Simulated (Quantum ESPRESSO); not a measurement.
**Short convergence ladders for MgH₂ (P4_2/mnm, 6 atoms in the cell)**

```xyz
6
Lattice="4.5336 0.0000 0.0000 0.0000 4.5336 0.0000 0.0000 0.0000 3.0291" Properties=species:S:1:pos:R:3 pbc="T T T"
Mg     0.0000     0.0000     0.0000
Mg     2.2668     2.2668     1.5145
H      1.3782     1.3782     0.0000
H      3.6450     0.8886     1.5145
H      0.8886     3.6450     1.5145
H      3.1554     3.1554     0.0000
```

Base method: PBE, GBRV 1.5 ultrasoft (PBE) pseudopotentials (plane waves; Quantum ESPRESSO).

Base settings: ecutwfc = 40 Ry; ecutrho = 200 Ry; occupations = smearing; smearing = fd; degauss = 0.000734986 Ry; potentials = {Mg: mg_pbe_v1.4.uspp.F.UPF, H: h_pbe_v1.4.uspp.F.UPF}; K_POINTS = automatic 3 3 5 0 0 0; conv_thr = 1e-09 Ry.

**Zone-centre phonons against the cutoff**

In this ladder: occupations = fixed; smearing = default; degauss = default; nbnd = 18; ph.x.tr2_ph = 1e-14; ph.x.fildyn = dyn.G; ph.x.epsil = true; dynmat.x.fildyn = dyn.G; dynmat.x.asr = crystal. Moved along: ecutrho.

The mesh stays at the base's, so the ladder's end is converged at best in this setting alone.

Frequencies are those of the unrelaxed cell, without the LO-TO term of polar crystals.

Only quantities that move along the ladder and can be compared are tabulated.

```tsv
ecutwfc	highest zone-centre frequency (cm⁻¹)	lowest optical frequency (cm⁻¹)	largest Born charge (mean of the diagonal) (e)
20 Ry	1420.3	184.5	2.866
24 Ry	1443.3	185.2	2.374
28 Ry	1449.4	181.0	2.107
34 Ry	1447.9	180.8	1.952
40 Ry	1447.1	180.8	1.920
48 Ry	1447.1	180.6	1.922
60 Ry	1447.1	181.2	1.920
```

Coarsest ecutwfc that holds the lowest optical frequency within 2 cm⁻¹ of the last step, with all finer ones: 28 Ry; the step before is off by 4.0 cm⁻¹.

Coarsest ecutwfc that holds the highest zone-centre frequency within 2 cm⁻¹ of the last step, with all finer ones: 34 Ry; the step before is off by 2.3 cm⁻¹.

Coarsest ecutwfc that holds the largest Born charge (mean of the diagonal) within 0.02 e of the last step, with all finer ones: 40 Ry; the step before is off by 0.033 e.

**The force threshold of a relaxation**

On MgH₂ (Cmm2, 6 atoms in the cell): one atom moved by 0.15 angstrom.

In this ladder: calculation = relax; tprnfor = default; tstress = default.

The mesh stays at the base's, so the ladder's end is converged at best in this setting alone.

Only quantities that move along the ladder and can be compared are tabulated.

| forc_conv_thr | free energy less the last step's (meV/atom) | largest force left (eV/Å) | relaxation steps |
|---|---|---|---|
| 0.0078 Ry/bohr | 0.36 | 0.0559 | 5 |
| 0.0039 Ry/bohr | 0.36 | 0.0559 | 5 |
| 0.0019 Ry/bohr | 0.36 | 0.0559 | 5 |
| 0.0012 Ry/bohr | 0.04 | 0.0304 | 11 |
| 0.00078 Ry/bohr | 0.02 | 0.0184 | 12 |
| 0.00019 Ry/bohr | 0.00 | 0.0049 | 15 |
| 3.9e-05 Ry/bohr | 0.00 | 0.0010 | 18 |

Coarsest forc_conv_thr that holds the free energy within 0.05 meV/atom of the last step, with all finer ones: 0.0012 Ry/bohr; the step before is off by 0.36 meV/atom.

Coarsest forc_conv_thr that holds the largest force left within 0.01 eV/Å of the last step, with all finer ones: 0.00019 Ry/bohr; the step before is off by 0.017 eV/Å.

Two neighbours can agree and both be off: 0.0078 Ry/bohr and 0.0039 Ry/bohr differ by 0.00 meV/atom in the free energy, yet lie about 0.36 meV/atom from the last step.

**The dielectric constant against shifted meshes**

In this ladder: occupations = fixed; smearing = default; degauss = default; nbnd = 18; ph.x.tr2_ph = 1e-14; ph.x.trans = false; ph.x.epsil = true; ph.x.zeu = true.

Only quantities that move along the ladder and can be compared are tabulated.

```csv
K_POINTS,largest Born charge (mean of the diagonal) (e),mean ε∞
automatic 2 2 3 1 1 1,1.927,4.027
automatic 3 3 5 1 1 1,1.910,3.926
automatic 5 5 7 1 1 1,1.915,3.971
automatic 7 7 10 1 1 1,1.915,3.972
automatic 11 11 16 1 1 1,1.915,3.972
```

Coarsest K_POINTS that holds the mean ε∞ within 0.02 of the last step, with all finer ones: automatic 5 5 7 1 1 1; the step before is off by 0.047.

Coarsest K_POINTS that holds the largest Born charge (mean of the diagonal) within 0.01 e of the last step, with all finer ones: automatic 3 3 5 1 1 1; the step before is off by 0.011 e.

On the base run: the starting cell has typed, rounded lattice constants, without a prior relaxation at this level. Its lattice was rescaled by up to half a per cent.
